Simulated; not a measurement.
Starting structure for the (110) surface of germanium, P on one of 2 surface atoms (three bonds, no cap there), H on every dangling bond elsewhere (bottom of the slab: built like the top, H on every dangling bond, free).

```yaml
crystal:
  lattice:
    - [4.07294, 0.00000, 0.00000]
    - [0.00000, 5.76000, 0.00000]
    - [0.00000, 0.00000, 31.00000]
  atoms:
    - { symbol: Ge, position: [0.00000, 0.00000, 0.30292] }
    - { symbol: Ge, position: [0.50000, 0.75000, 0.30292] }
    - { symbol: Ge, position: [0.50000, 0.50000, 0.36862] }
    - { symbol: Ge, position: [0.00000, 0.25000, 0.36862] }
    - { symbol: Ge, position: [0.00000, 0.00000, 0.43431] }
    - { symbol: Ge, position: [0.50000, 0.75000, 0.43431] }
    - { symbol: Ge, position: [0.50000, 0.50000, 0.50000] }
    - { symbol: Ge, position: [0.00000, 0.25000, 0.50000] }
    - { symbol: Ge, position: [0.00000, 0.00000, 0.56569] }
    - { symbol: Ge, position: [0.50000, 0.75000, 0.56569] }
    - { symbol: Ge, position: [0.50000, 0.50000, 0.63138] }
    - { symbol: Ge, position: [0.00000, 0.25000, 0.63138] }
    - { symbol: P, position: [0.00000, 0.00000, 0.69708] }
    - { symbol: Ge, position: [0.50000, 0.75000, 0.69708] }
    - { symbol: H, position: [0.00000, 0.15737, 0.26157] }
    - { symbol: H, position: [0.50000, 0.59263, 0.26157] }
    - { symbol: H, position: [0.50000, 0.59263, 0.73843] }
```

Computed with PBE (plane waves to 420 eV, PAW).

Model: 17-atom slab, 14.8 Å thick at the start with caps and adatoms, 7x5x1 mesh, Fermi-Dirac 0.025 eV, dipole correction, 2 atoms held, the rest relaxed; symmetry of the start imposed; no spin (no spin-polarised run to compare, though such a face may carry moments), no spin-orbit, no U. Held atoms (counted from 1): 7, 8.

Q: Which atoms move most when this structure relaxes, how far, and what energy is gained?

A: the energy falls by 0.23 eV. It is one candidate, not shown to be the stable structure of the face. Moves over a fifth of the largest (Å, atoms counted from 1):

```csv
atom,Δx,Δy,Δz
H17,0.00,0.44,-0.08
Ge14,0.00,0.26,-0.17
P13,0.00,0.20,0.01
```

Path of the relaxation:

```json
[
 {"step": "1", "E − E_final (eV)": "0.235", "largest force component (eV/Å)": "0.747"},
 {"step": "2", "E − E_final (eV)": "0.048", "largest force component (eV/Å)": "0.465"},
 {"step": "3", "E − E_final (eV)": "0.005", "largest force component (eV/Å)": "0.149"},
 {"step": "4", "E − E_final (eV)": "0.002", "largest force component (eV/Å)": "0.120"},
 {"step": "5", "E − E_final (eV)": "0.000", "largest force component (eV/Å)": "0.030"},
 {"step": "6", "E − E_final (eV)": "0.000", "largest force component (eV/Å)": "0.005"}
]
```
